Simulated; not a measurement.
```
Mo
1.0
    2.83114     0.00000     0.00000
   -1.41557     2.45184     0.00000
    0.00000     0.00000    18.54305
Mo
8
Direct
  0.00000   0.00000   0.00159
  0.33333   0.66667   0.12717
  0.66667   0.33333   0.25086
  0.00000   0.00000   0.37511
  0.33333   0.66667   0.49989
  0.66667   0.33333   0.62414
  0.00000   0.00000   0.74783
  0.33333   0.66667   0.87341
```

These are PBE (plane waves to 420 eV, PAW) values and carry that method's errors. Spin–orbit coupling is left out; the runs are not spin-polarised. Its k-point mesh 27×27×6, Fermi–Dirac width 0.1 eV.

This stack holds a planar fault. Which, and at what energy?

1 × intrinsic fault in 3C of Mo (in a parent form that need not be the stable one), layers hcccccch; about 105 mJ/m² each.
